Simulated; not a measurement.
```xyz
5
Lattice="3.9551 0.0000 0.0000 0.0000 3.9551 0.0000 0.0000 0.0000 4.0299" Properties=species:S:1:pos:R:3 pbc="T T T"
Nb     1.9775     1.9775     1.8005
K      0.0000     0.0000     3.7531
O      1.9775     1.9775     3.6614
O      1.9775     0.0000     1.6509
O      0.0000     1.9775     1.6509
```

No spin polarisation.

Level of theory: r2SCAN/PAW, no spin-orbit coupling, earlier PAW set. k-mesh 8×8×8 (Γ-centred); smearing 0.05 eV (Fermi–Dirac).

### Question
Predict the gap character.

### Answer
Indirect, A → Γ.

### Question
What band gap does the calculation give?

### Answer
2.04 eV.

### Question
What smallest direct gap does the calculation give?

### Answer
2.92 eV.

Load acts through the strain it causes; cell and atoms are relaxed under it. Whether these cells are dynamically stable was not tested. The cell was made from KNbO3 (space group P4mm, No. 99) by this change: pressure 4.2 GPa. This is not the structure that KNbO3 has at room temperature and ambient pressure.
